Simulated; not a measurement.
```
CELL_PARAMETERS angstrom
      0.00000     5.67710     5.67710
      5.68625    -0.00914     5.68625
      5.67710     5.67710     0.00000
ATOMIC_POSITIONS crystal
  Ga 0.99985 0.00046 0.99985
  Ga 0.00101 0.99931 0.49984
  In 0.99995 0.49898 0.99995
  In 0.99995 0.49898 0.50111
  Ga 0.49984 0.99931 0.00101
  Ga 0.49984 0.99931 0.49984
  In 0.50111 0.49898 0.99995
  Ga 0.49990 0.50031 0.49990
  P  0.12982 0.11039 0.12982
  P  0.12982 0.11039 0.62996
  P  0.11930 0.64211 0.11930
  P  0.13565 0.63539 0.61448
  P  0.62996 0.11039 0.12982
  P  0.62503 0.12491 0.62503
  P  0.61448 0.63539 0.13565
  P  0.61448 0.63539 0.61448
```

The mixing enthalpy is taken against the end members in the zinc blende type, relaxed in the same cell and mesh.

Computed with PBE (plane waves to 420 eV, PAW). Spin–orbit coupling is left out; PBE gaps are too small against experiment. Its k-point mesh 4×4×4, Fermi–Dirac width 0.01 eV.

Q: Give the composition and order of this alloy cell, and its volume, bond lengths, mixing enthalpy and gap.

A: A 16-atom cell of (Ga,In)P started in the zinc blende structure, site fractions Ga 0.625, In 0.375, short-range order -0.07 in the first shell of the mixed sites (0 is random, a negative value favours unlike neighbours), space group R3m at the end, an ordered arrangement that its symmetry holds.
The volume per atom is 22.93 Å³ and the Ga–P bonds comes out as 2.421 Å on average, from 2.355 to 2.467 (20). The In–P bonds comes out as 2.530 Å on average, from 2.506 to 2.553 (12), the mixing enthalpy per site of the mixed sublattice comes out as 66 meV and the departure of the mean lattice parameter from Vegard's line is under 0.15 %, inside the noise of the relaxations. The PBE gap over the mesh and listed points off it comes out as 0.70 eV.
